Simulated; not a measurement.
# SrCl2: response to strain

Base system: SrCl$_{2}$ in the fluorite structure (space group Fm-3m, No. 225).

```
CELL_PARAMETERS angstrom
      0.00000     3.52050     3.52050
      3.52050     0.00000     3.52050
      3.52050     3.52050     0.00000
ATOMIC_POSITIONS crystal
  Sr 0.00000 0.00000 0.00000
  Cl 0.25000 0.25000 0.25000
  Cl 0.75000 0.75000 0.75000
```

Cartesian axes are those of the cell as printed.

Strains are applied to the cell and any free atomic positions relax.

All numbers come from PBE (PAW, scalar-relativistic without spin-orbit coupling).

| uniaxial strain ε_zz (%) | band gap (eV) |
|---|---|
| 0 | 5.24 |
| 0.5 | 5.21 |
| 1 | 5.18 |
| 1.5 | 5.14 |
| 2 | 5.11 |
| 2.5 | ? |
| 3 | 5.04 |

Fit E_g = E₀ + Dε (ε in %) to the rows shown and predict the withheld row.

Least squares on the printed values gives E₀ = 5.24 eV, D = -67.1 meV per % of strain (largest residual 0.00 eV); this predicts 5.08 eV, and the run gives 5.08 eV, in agreement.

Whether these cells are dynamically stable was not tested.
